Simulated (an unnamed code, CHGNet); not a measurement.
# Ba2N (R-3m, No. 166, 3 atoms in the cell; start mp-1892): properties by level of theory

```tsv
level (code)	lattice constant a (Å)	c axis length (Å)
CHGNet 0.3.0	4.114	24.418
LDA (unnamed code)	?	22.179
PBE (unnamed code)	4.023	22.767
```

Problem. Complete the blanks.

Solution. 
- LDA (unnamed code), lattice constant a (Å): 3.857

Caveats: the relaxation could not lower the start's symmetry, so the cell can be a saddle point above a distorted one (CHGNet 0.3.0, LDA, PBE). The unnamed code's density-functional and Hartree–Fock values are scalar-relativistic unless marked +SOC, with PAW data made under PBE.

The computed numbers hold no vibrational or temperature effects.

A start named mp-… is a Materials Project structure, which need not be a measured phase.
